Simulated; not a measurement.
Start of a relaxation of GaN-ML on GaN-ML on GaN-ML on GaN-ML (facing Ga atop N, held by symmetry; GaN-ML a predicted or substrate-bound sheet, here free):

```xyz
8
Lattice="3.2070 0.0000 0.0000 -1.6035 2.7774 0.0000 0.0000 0.0000 28.0500" Properties=species:S:1:pos:R:3 pbc="T T T"
Ga     0.0000     1.8516     9.0000
N      1.6035     0.9258     9.0000
Ga     1.6035     0.9258    12.3500
N      0.0000     0.0000    12.3500
Ga    -1.6035     2.7774    15.7000
N      0.0000     1.8516    15.7000
Ga     0.0000     1.8516    19.0500
N      1.6035     0.9258    19.0500
```

All values below come from PBE+D3(BJ) (plane waves to 420 eV, PAW). Spin–orbit coupling is left out. Its k-point mesh 12×12×1, Fermi–Dirac width 0.01 eV. A dipole correction is on.

Held fixed: the whole cell; free forces relaxed under 0.012 eV/Å.

**Question.** What does it relax into, and how much energy is released?

**Answer.** The energy falls by 0.070 eV, and the end has space group P3m1, which the start had and the run cannot lower; the largest move of an atom within the cell is 0.542 Å (Ga7).

```xyz
8
Lattice="3.2070 0.0000 0.0000 -1.6035 2.7774 0.0000 0.0000 0.0000 28.0500" Properties=species:S:1:pos:R:3 pbc="T T T"
Ga     0.0000     1.8516     9.5262
N      1.6035     0.9258     9.5144
Ga     1.6035     0.9258    12.5208
N      0.0000     0.0000    12.5489
Ga    -1.6035     2.7774    15.5037
N      0.0000     1.8516    15.5312
Ga     0.0000     1.8516    18.5084
N      1.6035     0.9258    18.5464
```
